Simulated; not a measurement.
# metastable zinc-blende AlN: the defect Al interstitial

The numbers are results of PBE, PAW (plane waves to 420 eV), not measurements. The supercell holds 64 host sites (2×2×2 repeats of the unit cell), with a 2×2×2 shifted k-point sampling for the final energies. Site at the start: void with 4N nearest. Finite-size correction: monopole term and site-potential alignment. Dielectric constants: PBE linear response of the host. Host gap at this level: 3.31 eV. A cell of this size leaves errors of a few tenths of an eV. The semilocal functional narrows the gap, so deep levels can fall outside it. Spin–orbit coupling is left out. Each state is the lowest found from its start.

Formation energies E_f are given with the Fermi level at the valence-band maximum. Chemical conditions: Al-rich (Δμ(Al) = 0.00 eV; only phases computed here count, gases as isolated molecules at 0 K); N-rich (Δμ(Al) = -2.69 eV; only phases computed here count, gases as isolated molecules at 0 K). Reference phases: Al: fcc Al.

The name describes the start; the neighbours show where the added atom ended.

```csv
charge,moment (μB),largest move off a lattice site (Å),neighbours of the added atom at the end (Å),image correction with alignment (eV),"E_f, Al-rich (eV)","E_f, N-rich (eV)"
+3,not spin-polarised,0.24,"N 1.83, N 1.83, N 1.83, N 1.83",2.97,-0.73,1.96
+2*,1.0,0.25,"N 1.83, N 1.84, N 1.84, N 1.84",–,–,–
+1*,not spin-polarised,0.27,"N 1.83, N 1.85, N 1.85, N 1.85",–,–,–
0*,1.0,0.24,"N 1.84, N 1.84, N 1.84, N 1.84",–,–,–
```

* At this level the carrier isn't localised at the defect: at charge +2 electrons occupy the conduction band; at charge +1 electrons occupy the conduction band; at charge 0 electrons occupy the conduction band. Such a state is shallow or no state of the defect, and this cell gives it no level.

No other site or start that was run ended lower by more than 0.1 eV.

Flagged in the runs: a doubtful potential alignment, a strain field that reaches the edge of the cell.
